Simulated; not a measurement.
A computed series for MgTe: response to strain

Take MgTe in the zinc blende structure (space group F-43m, No. 216; a = 6.509 Å) as the base. Axes: x, y, z lie along the cube axes.

Strains are applied to the cell and any free atomic positions relax; under biaxial strain the out-of-plane vector relaxes too.

All numbers come from Kohn–Sham DFT with the PBE functional, run with PAW and 420 eV plane waves, no spin-orbit coupling.

```csv
"biaxial strain, plane normal [111], relaxed out of plane (%)",band gap (eV)
0,2.33
0.42,2.28
0.83,?
1.25,2.18
1.67,2.13
2.08,2.08
2.5,2.03
```

**Question.** Fit E_g = E₀ + Dε (ε in %) to the rows shown and predict the withheld row.

**Answer.** Least squares on the printed values gives E₀ = 2.33 eV, D = -120 meV per % of strain (largest residual 0.00 eV); this predicts 2.23 eV, and the run gives 2.23 eV, in agreement.

With Te present, leaving out spin-orbit coupling can change the band edges. Whether these cells are dynamically stable was not tested.
